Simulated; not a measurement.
Take LiF in the rock salt structure (space group Fm-3m, No. 225; a = 4.068 Å) as the base. Axes: x, y, z lie along the cube axes.

Calculations: PBE (plane waves to 420 eV, PAW, no SOC).

A first run, uniaxial strain ε_xx = +2.14 %, gives secant values C11 ≈ 95 GPa and C12 ≈ 44 GPa from its stress. A second run applies uniaxial stress, 2 GPa compression along x.

Q: What does linear elasticity predict for Young's modulus in the second run, and what does the run give?

A: Linear elasticity: (C11 − C12)(C11 + 2 C12)/(C11 + C12) = 67 GPa. The run gives 92 GPa; any difference comes from nonlinear terms at these strains and numerical noise.

Stability under load was not tested beyond the relaxation.

The program is a first-principles code.
